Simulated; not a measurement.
Structure of molten Hf12Al32O72 (periodic cell): The frame is taken from the liquid, at a set temperature of 3300 K (mean kinetic temperature of the stretch 3320 K), run with the CHGNet potential and a short-range wall. O atoms were pushed apart under 1.9 Å during the dynamics, to hinder bonds among them. The volume is set by the preparation, not predicted. It is a model cell: composition and starting density were chosen by hand, and all elements were melted together. The stretch lasted under a few ps.

```yaml
crystal:
  lattice:
    - [11.01879, 0.00000, 0.00000]
    - [0.00000, 11.01879, 0.00000]
    - [0.00000, 0.00000, 11.01879]
  atoms:
    - { symbol: Hf, position: [0.70272, 0.33310, 0.73651] }
    - { symbol: Hf, position: [0.90405, 0.19607, 0.58560] }
    - { symbol: Hf, position: [0.76795, 0.93151, 0.30894] }
    - { symbol: Hf, position: [0.68290, 0.95110, 0.00816] }
    - { symbol: Hf, position: [0.50904, 0.20645, 0.10471] }
    - { symbol: Hf, position: [0.07593, 0.32783, 0.11363] }
    - { symbol: Hf, position: [0.64570, 0.18381, 0.38725] }
    - { symbol: Hf, position: [0.35219, 0.48389, 0.99945] }
    - { symbol: Hf, position: [0.99840, 0.10334, 0.28037] }
    - { symbol: Hf, position: [0.53131, 0.85213, 0.80679] }
    - { symbol: Hf, position: [0.81006, 0.36352, 0.98118] }
    - { symbol: Hf, position: [0.34336, 0.07594, 0.36656] }
    - { symbol: Al, position: [0.47737, 0.26043, 0.57867] }
    - { symbol: Al, position: [0.17996, 0.17824, 0.71612] }
    - { symbol: Al, position: [0.78141, 0.65797, 0.89774] }
    - { symbol: Al, position: [0.08756, 0.57227, 0.98931] }
    - { symbol: Al, position: [0.96990, 0.69294, 0.65439] }
    - { symbol: Al, position: [0.38339, 0.35595, 0.29715] }
    - { symbol: Al, position: [0.00021, 0.77338, 0.21656] }
    - { symbol: Al, position: [0.10084, 0.55829, 0.34177] }
    - { symbol: Al, position: [0.40976, 0.79869, 0.01795] }
    - { symbol: Al, position: [0.97661, 0.08977, 0.95028] }
    - { symbol: Al, position: [0.24768, 0.75060, 0.20588] }
    - { symbol: Al, position: [0.61776, 0.11349, 0.65660] }
    - { symbol: Al, position: [0.73823, 0.45060, 0.51340] }
    - { symbol: Al, position: [0.46757, 0.52765, 0.55154] }
    - { symbol: Al, position: [0.66517, 0.74879, 0.66885] }
    - { symbol: Al, position: [0.27085, 0.37389, 0.67352] }
    - { symbol: Al, position: [0.28131, 0.81877, 0.50302] }
    - { symbol: Al, position: [0.99924, 0.38897, 0.75203] }
    - { symbol: Al, position: [0.27360, 0.91322, 0.71695] }
    - { symbol: Al, position: [0.82888, 0.49568, 0.27309] }
    - { symbol: Al, position: [0.92135, 0.94682, 0.78876] }
    - { symbol: Al, position: [0.61381, 0.42669, 0.20672] }
    - { symbol: Al, position: [0.71327, 0.72566, 0.17516] }
    - { symbol: Al, position: [0.39900, 0.15301, 0.84199] }
    - { symbol: Al, position: [0.00617, 0.90673, 0.54146] }
    - { symbol: Al, position: [0.84273, 0.71308, 0.47143] }
    - { symbol: Al, position: [0.17505, 0.33675, 0.45328] }
    - { symbol: Al, position: [0.19916, 0.98844, 0.08631] }
    - { symbol: Al, position: [0.53704, 0.88442, 0.50230] }
    - { symbol: Al, position: [0.06107, 0.78494, 0.94128] }
    - { symbol: Al, position: [0.34196, 0.62905, 0.71911] }
    - { symbol: Al, position: [0.54728, 0.65213, 0.33997] }
    - { symbol: O, position: [0.40408, 0.93499, 0.45548] }
    - { symbol: O, position: [0.85630, 0.38377, 0.62943] }
    - { symbol: O, position: [0.48003, 0.13439, 0.28354] }
    - { symbol: O, position: [0.84630, 0.72846, 0.26345] }
    - { symbol: O, position: [0.34531, 0.11511, 0.98442] }
    - { symbol: O, position: [0.98973, 0.48926, 0.24447] }
    - { symbol: O, position: [0.04344, 0.11706, 0.81966] }
    - { symbol: O, position: [0.87477, 0.85200, 0.43635] }
    - { symbol: O, position: [0.17975, 0.48136, 0.08019] }
    - { symbol: O, position: [0.29415, 0.07286, 0.74986] }
    - { symbol: O, position: [0.69828, 0.57863, 0.29225] }
    - { symbol: O, position: [0.53573, 0.39598, 0.01236] }
    - { symbol: O, position: [0.06665, 0.92485, 0.00602] }
    - { symbol: O, position: [0.16574, 0.47004, 0.44218] }
    - { symbol: O, position: [0.33859, 0.85692, 0.85812] }
    - { symbol: O, position: [0.00369, 0.11480, 0.45886] }
    - { symbol: O, position: [0.61352, 0.93635, 0.62333] }
    - { symbol: O, position: [0.73321, 0.15734, 0.55283] }
    - { symbol: O, position: [0.16754, 0.41739, 0.76483] }
    - { symbol: O, position: [0.20773, 0.67496, 0.60098] }
    - { symbol: O, position: [0.73401, 0.16963, 0.77904] }
    - { symbol: O, position: [0.87913, 0.96347, 0.92784] }
    - { symbol: O, position: [0.90332, 0.19259, 0.04485] }
    - { symbol: O, position: [0.33427, 0.63561, 0.09278] }
    - { symbol: O, position: [0.63912, 0.10895, 0.05919] }
    - { symbol: O, position: [0.91235, 0.02162, 0.64025] }
    - { symbol: O, position: [0.02289, 0.54902, 0.71935] }
    - { symbol: O, position: [0.68259, 0.62839, 0.04623] }
    - { symbol: O, position: [0.43357, 0.36967, 0.47063] }
    - { symbol: O, position: [0.37700, 0.48601, 0.66843] }
    - { symbol: O, position: [0.80363, 0.84826, 0.11193] }
    - { symbol: O, position: [0.71449, 0.80374, 0.82997] }
    - { symbol: O, position: [0.81924, 0.72483, 0.63829] }
    - { symbol: O, position: [0.08106, 0.72777, 0.08570] }
    - { symbol: O, position: [0.50150, 0.50352, 0.25378] }
    - { symbol: O, position: [0.56884, 0.29699, 0.27575] }
    - { symbol: O, position: [0.51901, 0.12007, 0.53196] }
    - { symbol: O, position: [0.40748, 0.61464, 0.86814] }
    - { symbol: O, position: [0.28539, 0.81950, 0.34625] }
    - { symbol: O, position: [0.60213, 0.43637, 0.60506] }
    - { symbol: O, position: [0.60889, 0.79041, 0.26081] }
    - { symbol: O, position: [0.73790, 0.34978, 0.38391] }
    - { symbol: O, position: [0.34279, 0.30431, 0.16833] }
    - { symbol: O, position: [0.53906, 0.87545, 0.02814] }
    - { symbol: O, position: [0.61538, 0.97884, 0.39774] }
    - { symbol: O, position: [0.13586, 0.16543, 0.04088] }
    - { symbol: O, position: [0.39870, 0.81780, 0.62898] }
    - { symbol: O, position: [0.09037, 0.29084, 0.57569] }
    - { symbol: O, position: [0.18570, 0.94731, 0.57179] }
    - { symbol: O, position: [0.54768, 0.02500, 0.80325] }
    - { symbol: O, position: [0.75631, 0.39805, 0.16047] }
    - { symbol: O, position: [0.05974, 0.26131, 0.26386] }
    - { symbol: O, position: [0.54478, 0.66396, 0.72120] }
    - { symbol: O, position: [0.51750, 0.24378, 0.74901] }
    - { symbol: O, position: [0.01367, 0.83233, 0.74098] }
    - { symbol: O, position: [0.22317, 0.02017, 0.26055] }
    - { symbol: O, position: [0.15275, 0.64301, 0.86755] }
    - { symbol: O, position: [0.06020, 0.76738, 0.48321] }
    - { symbol: O, position: [0.39878, 0.64259, 0.46700] }
    - { symbol: O, position: [0.72702, 0.50545, 0.80763] }
    - { symbol: O, position: [0.28536, 0.86946, 0.10149] }
    - { symbol: O, position: [0.30873, 0.23886, 0.60407] }
    - { symbol: O, position: [0.33627, 0.32148, 0.86137] }
    - { symbol: O, position: [0.88503, 0.29520, 0.83785] }
    - { symbol: O, position: [0.13214, 0.67066, 0.26754] }
    - { symbol: O, position: [0.79130, 0.10867, 0.28536] }
    - { symbol: O, position: [0.26659, 0.27583, 0.36420] }
    - { symbol: O, position: [0.93970, 0.67558, 0.90977] }
    - { symbol: O, position: [0.02897, 0.92407, 0.23558] }
    - { symbol: O, position: [0.90472, 0.56843, 0.45852] }
    - { symbol: O, position: [0.66583, 0.71578, 0.49297] }
    - { symbol: O, position: [0.96353, 0.41280, 0.00037] }
```

Method: PBE, scalar-relativistic without spin-orbit coupling (plane waves to 420 eV, PAW). Sampling: the zone centre alone; Fermi-Dirac width 0.1 eV; no spin polarisation.

Task: What static pressure (without the ions' kinetic part) does the frame have on this sampling and cutoff?

Result: 7.71 GPa

Task: What forces act on the atoms?

Result: 
```tsv
atom	Fx	Fy	Fz
Hf1	-0.49	3.52	1.88
Hf2	1.88	-1.08	0.78
Hf3	-1.43	-3.17	0.43
Hf4	7.92	1.28	-1.97
Hf5	-6.85	2.95	-0.46
Hf6	2.49	-1.35	-3.81
Hf7	0.21	-2.75	-0.85
Hf8	2.56	-1.51	-2.65
Hf9	0.05	-2.39	-0.63
Hf10	-5.14	-0.10	-1.83
Hf11	-3.49	-1.77	1.50
Hf12	-2.21	-0.14	1.54
Al13	-4.08	3.13	1.93
Al14	-1.25	-0.99	0.66
Al15	-1.71	-1.70	1.30
Al16	-1.80	1.12	-0.05
Al17	5.68	-3.10	2.38
Al18	3.44	2.59	4.46
Al19	-0.61	-1.45	0.20
Al20	-4.20	-4.15	3.55
Al21	-6.53	-3.12	-0.20
Al22	2.04	0.73	4.64
Al23	1.67	0.00	0.15
Al24	1.06	-4.74	4.78
Al25	2.85	0.39	-0.73
Al26	0.75	-1.41	-1.46
Al27	3.07	-1.62	-3.94
Al28	3.16	1.24	1.32
Al29	-1.19	-2.69	-0.29
Al30	0.98	3.93	-0.96
Al31	0.54	-0.16	-0.73
Al32	2.68	-0.60	0.99
Al33	0.63	0.96	-5.03
Al34	2.23	1.27	-2.57
Al35	1.95	-4.12	-3.20
Al36	0.23	1.91	0.81
Al37	1.74	1.17	0.01
Al38	-2.41	-3.37	-1.30
Al39	-2.58	-8.06	2.71
Al40	-1.95	5.42	-0.39
Al41	0.41	-1.02	-0.66
Al42	0.09	-1.61	-2.85
Al43	-2.51	3.16	0.94
Al44	-0.15	-0.61	0.60
O45	-1.17	1.88	-0.09
O46	-1.46	-1.49	-1.40
O47	0.18	-2.72	-1.51
O48	3.09	-0.73	1.73
O49	3.24	-0.85	2.52
O50	-1.14	-0.75	-0.33
O51	2.29	0.45	-5.06
O52	-0.62	7.27	-0.10
O53	-0.17	-1.73	-0.45
O54	-0.49	-1.05	-0.09
O55	-1.49	-0.62	0.40
O56	0.38	-2.14	2.70
O57	2.08	3.73	-0.95
O58	0.30	9.01	-0.37
O59	1.87	-0.35	0.84
O60	-0.53	-1.09	-1.63
O61	2.16	-2.33	2.94
O62	0.41	1.39	-1.14
O63	-5.00	-2.03	2.57
O64	3.17	1.25	2.17
O65	-0.49	-2.42	-1.25
O66	-3.89	1.33	1.20
O67	-1.18	1.27	1.58
O68	1.43	4.15	1.70
O69	2.03	-0.40	0.02
O70	0.19	-1.67	0.54
O71	-3.61	0.50	-1.25
O72	1.95	1.28	-1.34
O73	1.39	1.40	-1.24
O74	-0.02	-0.50	-0.14
O75	-3.27	3.79	-0.92
O76	-0.61	-0.10	0.70
O77	0.84	-0.08	0.19
O78	-0.42	-2.16	-0.74
O79	-6.29	3.61	2.64
O80	-0.85	1.40	-2.76
O81	-0.75	1.91	-1.27
O82	-1.19	-0.66	2.24
O83	-0.70	-2.12	-2.57
O84	1.66	0.11	-1.50
O85	-2.61	0.71	1.44
O86	1.86	1.49	2.56
O87	-0.04	-0.05	-5.81
O88	-2.29	-2.02	-0.90
O89	3.70	0.32	-1.84
O90	-1.62	-0.89	1.50
O91	-0.14	1.13	2.73
O92	-1.92	-1.85	3.02
O93	-0.57	-0.11	1.08
O94	-0.59	0.95	1.57
O95	2.72	-0.31	-1.42
O96	-0.48	0.06	4.19
O97	0.67	1.83	-1.29
O98	0.88	0.16	-3.37
O99	0.61	-0.50	-0.19
O100	-1.28	2.18	-2.00
O101	1.37	1.74	1.31
O102	-2.38	-0.59	1.59
O103	3.78	-0.35	-1.89
O104	1.43	-0.24	2.78
O105	3.57	-3.29	-0.40
O106	-0.79	0.09	0.18
O107	0.22	-0.76	-0.23
O108	1.40	1.57	-3.24
O109	-0.03	4.50	-1.13
O110	1.35	-0.14	0.43
O111	2.59	-5.06	-1.79
O112	-2.04	-0.09	1.14
O113	-1.84	2.17	1.04
O114	-2.33	-1.54	-0.24
O115	-2.08	0.32	-0.58
O116	3.85	4.87	0.17
```
(forces in eV/Å)
